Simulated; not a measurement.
A periodic cell of Na (bcc) whose third vector is tilted, so that it holds one planar fault; atoms relaxed along the normal.

```
Na
1.0
    3.63731     0.00000     0.00000
    0.00000     5.93970     0.00000
    2.72798     0.00000    20.57571
Na
12
Direct
  0.38541   0.50000   0.37501
  0.11463   0.00000   0.29161
  0.84367   0.50000   0.20844
  0.57366   0.00000   0.12401
  0.30076   0.50000   0.04343
  0.28258   0.00000   0.95657
  0.00968   0.50000   0.87599
  0.73966   0.00000   0.79156
  0.46871   0.50000   0.70839
  0.19792   0.00000   0.62499
  0.92708   0.50000   0.54167
  0.65625   0.00000   0.45833
```

k-points: Γ-centred 11×7×2 mesh; occupations: Fermi-Dirac, 0.10 eV; spin polarisation not allowed. Spin-orbit coupling is left out.

Task: By how much is the crystal slipped, and what fault energy does PBE run with an electronic-structure code give against the unslipped cell?

Result: On the {112} plane the upper crystal moved by 9/12 of 1/2<111>, a shift of (2.73, 0.00) Å; the fault energy is 31 mJ/m² at the held height of the stack.
